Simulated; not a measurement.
Stackings of close-packed GaN layers, whether or not another structure of GaN lies lower:

A. GaN, stacking ACBABC
B. GaN, stacking ACBABABABACBCBCBCBACACAC
C. GaN, stacking ACBABAC

Calculation: PBE (plane waves to 420 eV, PAW). Spin–orbit coupling is left out; PBE gaps are too small against experiment.

Order them by energy over the cubic form, lowest first.

B (-4.0 meV/atom), C (-3.1 meV/atom), A (-1.9 meV/atom)
